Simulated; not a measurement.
Consider AlAs in the wurtzite structure (space group P6_3mc, No. 186; a = 4.0412 Å, c = 6.6434 Å; a model cell, its experimental status unchecked).

(Cell as relaxed with PBE.)

Levels (PAW, earlier PAW set): PBE (420 eV, spin-orbit coupling left out); PBEsol (420 eV, scalar-relativistic without spin-orbit coupling).

Each level relaxes its own structure.

| quantity | PBE | PBEsol |
|---|---|---|
| volume per atom | 23.49 Å³ | 22.83 Å³ |
| lattice parameter a | 4.041 Å | 4.003 Å |
| lattice parameter c | 6.643 Å | 6.581 Å |
| band gap | 1.70 eV | 1.64 eV |
| gap character | direct at Γ | indirect, Γ → L–M (20 % along) |

PBE's volume per atom lies 0.66 Å³ above PBEsol's (2.9 %); PBE's lattice parameter a lies 0.038 Å above PBEsol's (0.9 %); PBE's lattice parameter c lies 0.0629 Å above PBEsol's (1.0 %); PBE's band gap lies 0.06 eV above PBEsol's; they disagree on the gap character. Neither level is exact; PBEsol is the comparison here, not a measurement.

No phonon test of stability was made. This is not the structure that AlAs has at room temperature and ambient pressure.
